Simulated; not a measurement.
## A computed series for Mo: response to strain

Take Mo in the bcc (W type) structure (space group Im-3m, No. 229; relaxed with 0.1 eV smearing) as the base.

```cif
data_Mo2
_chemical_formula_sum 'Mo2'
_space_group_name_H-M_alt 'Im-3m'
_space_group_IT_number 229
_space_group_name_Hall '-I 4 2 3'
_cell_length_a 3.16115
_cell_length_b 3.16115
_cell_length_c 3.16115
_cell_angle_alpha 90.000
_cell_angle_beta 90.000
_cell_angle_gamma 90.000
loop_
_atom_site_label
_atom_site_type_symbol
_atom_site_symmetry_multiplicity
_atom_site_Wyckoff_symbol
_atom_site_fract_x
_atom_site_fract_y
_atom_site_fract_z
_atom_site_occupancy
Mo1 Mo 2 a 0.00000 0.00000 0.00000 1
```
(The calculation used a cell of 1 atom; values per cell refer to that cell.)

Strains are applied to the cell and any free atomic positions relax.

Level of theory: PBE, without spin-orbit coupling.

Candidates:
(a) isotropic strain +1.50 %
(b) isotropic strain +2.50 %
(c) isotropic strain +0.50 %

Notes on the quantities. energy relative to the base: free energy F.

Question: Order them by energy relative to the base, highest first.

Answer: (b) isotropic strain +2.50 % (+66 meV/atom), (a) isotropic strain +1.50 % (+25 meV/atom), (c) isotropic strain +0.50 % (+2.8 meV/atom)

Whether these cells are dynamically stable was not tested. The final runs are not spin-polarised.
